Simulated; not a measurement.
## Zinc-blende AlN (metastable; the stable phase is wurtzite) under load (space group I-4m2): band-edge transport data

Consider the following.

```yaml
crystal:
  lattice:
    - [0.00000, 2.27736, 2.07989]
    - [2.27736, 0.00000, 2.07989]
    - [2.27736, 2.27736, 0.00000]
  atoms:
    - { symbol: Al, position: [0.00000, 0.00000, 0.00000] }
    - { symbol: N, position: [0.25000, 0.25000, 0.25000] }
```

Computed with r2SCAN with spin-orbit coupling, rigid bands (plane waves, PAW). Condition of this run: biaxial stress in (001) of -9 GPa (compression positive) (the target of the relaxation). Cell: cell and atoms relaxed with PBEsol, then loaded as said.

| Item | Value |
|---|---|
| band gap | 3.50 eV |
| electron conductivity mass (300 K, dilute) | 0.38 (x), 0.38 (y), 0.44 (z) mₑ |
| hole conductivity mass (300 K, dilute) | 1.59 (x), 1.59 (y), 0.64 (z) mₑ |
| effective density of states N_c (300 K) | 6.5e18 cm⁻³ |
| effective density of states N_v (300 K) | 3.1e19 cm⁻³ |
| density-of-states mass, electrons | 0.41 mₑ |
| density-of-states mass, holes | 1.15 mₑ |
| Seebeck coefficient, n-type 1e19 cm⁻³, 300 K | -186 μV/K |
| Seebeck coefficient, p-type 1e19 cm⁻³, 300 K | 356 μV/K |

Rigid bands; masses and Seebeck coefficients take one relaxation time τ for all states and one kind of carrier; polarons and phonon drag are left out. Geometry: cell and atoms relaxed with PBEsol.
